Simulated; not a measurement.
A computed series for CuAu: response to strain

The parent structure is CuAu (space group P4/mmm, No. 123; relaxed with 0.1 eV smearing).

```
CELL_PARAMETERS angstrom
      2.86941     0.00000     0.00000
      0.00000     2.86941     0.00000
      0.00000     0.00000     3.64523
ATOMIC_POSITIONS crystal
  Cu 0.00000 0.00000 0.00000
  Au 0.50000 0.50000 0.50000
```

Cartesian axes are those of the cell as printed.

Strains are applied to the cell and any free atomic positions relax; under biaxial strain the out-of-plane vector relaxes too.

All numbers come from PBE (plane waves to 420 eV, PAW, no spin-orbit coupling).

Candidates:
(a) biaxial strain −3.00 %, plane normal [001], relaxed out of plane
(b) biaxial strain +3.00 %, plane normal [001], relaxed out of plane
(c) biaxial strain −2.00 %, plane normal [001], relaxed out of plane

Order them by out-of-plane strain, highest first.

(a) biaxial strain −3.00 %, plane normal [001], relaxed out of plane (+5.05 %), (c) biaxial strain −2.00 %, plane normal [001], relaxed out of plane (+3.40 %), (b) biaxial strain +3.00 %, plane normal [001], relaxed out of plane (-5.50 %)

Whether these cells are dynamically stable was not tested. The final runs are not spin-polarised.

The program is a first-principles code.
